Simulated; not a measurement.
We consider spinel ZnAl2O4, described by r²SCAN (plane waves, PAW).

Numerical settings: plane-wave cutoff 600 eV, 6×6×6 k mesh, scalar-relativistic PAW data made under PBE.

Computed at the level's own relaxed cell.

Elastic tensor (GPa, Voigt notation, ions relaxed):

```
  305.7   166.1   166.1     0.0     0.0     0.0
  166.1   305.7   166.1     0.0     0.0     0.0
  166.1   166.1   305.7     0.0     0.0     0.0
    0.0     0.0     0.0   149.2     0.0     0.0
    0.0     0.0     0.0     0.0   149.2     0.0
    0.0     0.0     0.0     0.0     0.0   149.2
```

Question: Work out the Voigt, Reuss and Hill averages of the bulk and shear moduli, Young's modulus and Poisson's ratio from the printed constants.

Answer: K_V = [C11 + C22 + C33 + 2(C12 + C13 + C23)]/9 = [917.1 + 2 × 498.3]/9 = 212.6 GPa. G_V = [917.1 − 498.3 + 3 × 447.6]/15 = 117.4 GPa. From the compliances S = C⁻¹, K_R = 212.6 and G_R = 102.5 GPa. Hill means: K = 212.6, G = 110.0 GPa. E = 9KG/(3K + G) = 281 GPa, ν = (3K − 2G)/(6K + 2G) = 0.28, K/G = 1.93.

Static lattice: no zero-point or thermal effects.

The program is an electronic-structure code.
